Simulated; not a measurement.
Functionals compared on a constructed model of the (110) surface of bcc W, a pseudomorphic layer of Rh in the host's stacking (bottom of the slab: a bare face, its two planes held), in the program (plane waves, PAW). The structure was relaxed with PBE; the other rows are single points on it. Cutoff 420 eV.

Set-up: 7 atoms, 14.0 Å thick at the start with caps and adatoms (thin: gaps and levels are the slab's own); mesh 14x14x1; 0.1 eV smearing; dipole correction on; 2 atoms held, the rest relaxed; held to the start's symmetry, so lower structures may exist; no spin, no spin-orbit, no U. It is one candidate, not shown to be the stable structure of the face. These notes are the PBE run's.

```
functional  work function of the top face (eV)  rough cost of the single point
----------  ----------------------------------  ------------------------------
PBE                                       4.48                               –
RPBE                                         …    very roughly 30 core-seconds
```

### Question
Complete the blanks.

### Answer

- RPBE, work function of the top face (eV): 4.29

The program is a first-principles code.
